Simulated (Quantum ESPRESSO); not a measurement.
Effort and miss along a sweep of K_POINTS: ZnSiP2 (I-42d, 8 atoms in the cell)

Cell: a = 6.5380 Å, b = 6.5380 Å, c = 6.5380 Å, α = 130.65°, β = 130.65°, γ = 72.37°.

Method of the run: PBE, PSlibrary ultrasoft (PBE) pseudopotentials (plane waves; Quantum ESPRESSO).

Base settings: ecutwfc = 50 Ry; ecutrho = 300 Ry; occupations = smearing; smearing = gauss; degauss = 0.00147 Ry; K_POINTS = automatic 4 4 4 0 0 0; conv_thr = 1e-10 Ry.

Misses are taken against the tightest run, automatic 11 11 11 0 0 0, which need not be fully converged itself. The energy is the free energy per atom.

The count of work is k-points × plane waves × bands × iterations; it is no time, and leaves out set-up, grids and terms that scale otherwise. Core times come from one kind of shared machine and are given to one figure; runs under 30 s give none.

The starting cell has typed, rounded lattice constants, without a prior relaxation at this level. Its lattice was rescaled by a random factor within 2.5 % of one.

The runs (K_POINTS): automatic 1 1 1 0 0 0 | automatic 2 2 2 0 0 0 | automatic 3 3 3 0 0 0 | automatic 4 4 4 0 0 0 | automatic 5 5 5 0 0 0 | automatic 6 6 6 0 0 0 | automatic 8 8 8 0 0 0 | automatic 10 10 10 0 0 0 | automatic 11 11 11 0 0 0.

Which is the coarsest setting among those run that, with all tighter ones, holds the energy within 20 meV/atom of the reference, and what does it save?

automatic 3 3 3 0 0 0, off by 4.9 meV/atom; it needs 0.048 of the reference's count of work and about 0.1 of the reference's time.

Which is the coarsest setting among those run that, with all tighter ones, holds the energy within 1 meV/atom of the reference, and what does it save?

automatic 4 4 4 0 0 0, off by 0.58 meV/atom; it needs 0.10 of the reference's count of work and about 0.2 of the reference's time.

What does the step from automatic 3 3 3 0 0 0 to automatic 6 6 6 0 0 0 buy?

It takes the miss in the energy from 4.9 to 0.03 meV/atom, for 5.9 times the count of work and roughly 3 times the time.

```tsv
K_POINTS	energy less reference (meV/atom)	pressure less reference (GPa)	largest difference in the force on any atom (eV/Å)	count of work / reference	core time / reference (rough)
automatic 1 1 1 0 0 0	289.39	-1.33	0.429	0.0094	0.10
automatic 2 2 2 0 0 0	38.66	0.04	0.024	0.040	0.1
automatic 3 3 3 0 0 0	4.92	-0.01	0.011	0.048	0.1
automatic 4 4 4 0 0 0	0.58	-0.01	0.005	0.10	0.2
automatic 5 5 5 0 0 0	0.12	0.00	0.001	0.17	0.3
automatic 6 6 6 0 0 0	0.03	0.00	0.000	0.28	0.4
automatic 8 8 8 0 0 0	0.00	0.00	0.000	0.47	0.5
automatic 10 10 10 0 0 0	0.00	0.00	0.000	0.81	0.9
automatic 11 11 11 0 0 0	0.00	0.00	0.000	1.0	1
```
